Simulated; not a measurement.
**Pulling apart fluorite-type CoSi2 on a (111) plane**

A periodic column of 12 atoms of fluorite-type CoSi2 on a (111) plane, 12.4 Å high with a cross-section of 12.44 Å², is opened rigidly by δ between two planes (Si and Si) that lie 1.55 Å apart in the crystal; no atom relaxes. E is the energy per area over the closed crystal. It reaches 3.00 J/m² at δ = 3.5 Å and 3.009 J/m² at 7 Å, which is taken as W, the work of separation into unrelaxed faces. Rose's binding relation, made for metals, has E = W·[1 - (1 + t)·exp(-t)] with t = δ/λ, so each row gives a t, and t should be a line through zero in δ. At large t a small error in W moves t much: 1 % in W is about 0.05 at t = 3. Computed with PBE (plane waves to 420 eV, PAW). All rows share a 13×13×4 k mesh and Fermi-Dirac smearing of 0.1 eV (energies taken to zero smearing), without spin polarisation or spin-orbit coupling.

```
δ (Å)     t  E (J/m²)
-----  ----  --------
0.30   0.71     0.482
0.45   1.07     0.877
0.60   1.44     1.270
0.80   1.95     1.743
1.00   2.48     2.129
1.70      ?         ?
```

Fit t of the 5 rows that show it with a straight line. With u = δ - 0.63, the rows have u = -0.33000, -0.18000, -0.03000, 0.17000, 0.37000. Means: u 0, t 1.530. About the means, the sum of products is 0.77900 and the sum of squares of u is 0.30800; the slope is their ratio. Least squares gives t = 1.530 + 2.529·u. Residuals (row less fit): 0.015, -0.005, -0.014, -0.010, 0.014; standard error 0.016 (degrees of freedom: 3). The slope gives λ = 0.40 Å, and the line's value at δ = 0 is -0.06, where the relation has zero. The relation's largest opening stress is W/(e·λ) = 3.009/(2.718 × 0.40) × 10 = 28 GPa; the steepest step between computed openings has 26 GPa.

### Question
Predict the withheld t at δ = 1.70 from the fit, and compare with the calculation.

### Answer
u = 1.07000, so t = 1.530 + 2.529 × 1.07000 = 4.236. The calculation gives 4.23, 0.006 below the prediction (0.2 % of the range of t in the table). The row lies outside the fitted rows, so this is an extrapolation.

 Openings of 0.15, 1.3, 2.2 and 2.8 Å were run too and aren't shown. Only series are tabulated where E rises all the way to W of 0.6 J/m² or more and the shown t lie near a line through zero, so the table doesn't show how often the relation holds.

In energy, the predicted t means E = 3.009 × [1 - (1 + 4.24)·exp(-4.24)] = 2.78 J/m², against 2.78 J/m² from the run.

Each row is one calculation, so residuals can be the form's limits or numerical noise.
